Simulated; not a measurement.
A structure of bcc Nb (0 0 1) on antifluorite Mg2Si (0 0 1) (film strained to the substrate, started from cuts of the bulks and a machine-learned relaxation; slabs Mg10Si6 and Nb12, which can lie off the formulas) off equilibrium:

```xyz
28
Lattice="4.4995 0.0000 -0.0674 0.0000 4.4995 -0.0916 -1.5606 0.9093 27.5374" Properties=species:S:1:pos:R:3 pbc="T T T"
Mg     1.8406     4.6309     2.1775
Mg    -0.5345     2.2863     2.2835
Mg     2.0649     4.3839     8.5648
Mg    -0.1695     2.1284     8.5860
Mg    -0.2226     2.2113     5.4257
Mg     2.0011     4.4054     5.3598
Mg     2.0080     4.7064    15.0033
Mg    -0.2296     2.7367    14.8178
Mg    -0.2008     2.2181    11.7509
Mg     2.0710     4.5103    11.7802
Si    -0.3255     4.4999     3.8331
Si     1.5333     2.4407     0.5356
Si    -0.1927     4.4385    10.1605
Si     2.0420     2.1598     7.0077
Si    -0.2339     5.3554    16.5783
Si     2.0324     2.3319    13.3157
Nb    -0.2010     0.9729    19.6969
Nb     2.0475     3.2374    19.7033
Nb    -0.2241     3.1725    17.9158
Nb     2.0315     0.9829    18.0001
Nb    -0.1527     1.0391    23.2801
Nb     2.0995     3.2906    23.1980
Nb    -0.1782     3.2616    21.4415
Nb     2.0715     1.0168    21.4588
Nb    -0.1087     1.0917    26.7629
Nb     2.1703     3.3585    26.6932
Nb    -0.1141     3.3152    25.0246
Nb     2.1240     1.0703    24.9538
```

Method: PBE (plane waves to 420 eV, PAW). Scalar-relativistic, without spin–orbit coupling; the runs are not spin-polarised. Its k-point mesh 7×7×1, Fermi–Dirac width 0.05 eV.

Question: What forces act on the atoms (eV/Å, in the order given), and what is the pressure?

Answer: 
```tsv
atom	Fx	Fy	Fz
Mg1	-0.048	-0.100	0.093
Mg2	0.064	0.010	0.083
Mg3	-0.051	0.108	-0.001
Mg4	-0.068	0.072	0.100
Mg5	-0.083	0.029	0.189
Mg6	-0.044	0.084	0.156
Mg7	0.026	0.158	-0.187
Mg8	0.057	-0.185	-0.067
Mg9	-0.029	0.101	-0.111
Mg10	-0.038	-0.012	-0.286
Si11	-0.064	-0.029	-0.227
Si12	0.018	-0.017	0.088
Si13	0.037	0.055	0.038
Si14	-0.021	0.020	-0.153
Si15	-0.003	-0.073	0.034
Si16	-0.004	0.144	0.246
Nb17	-0.017	0.061	0.216
Nb18	0.033	-0.036	0.355
Nb19	0.016	-0.377	0.557
Nb20	0.050	0.165	0.542
Nb21	0.002	-0.022	0.236
Nb22	0.033	0.076	0.350
Nb23	-0.005	-0.102	-0.168
Nb24	-0.037	0.021	-0.433
Nb25	-0.060	-0.219	-0.502
Nb26	0.268	0.044	-0.599
Nb27	-0.059	0.054	-0.176
Nb28	0.028	-0.031	-0.373
```

Pressure: 1.49 GPa.
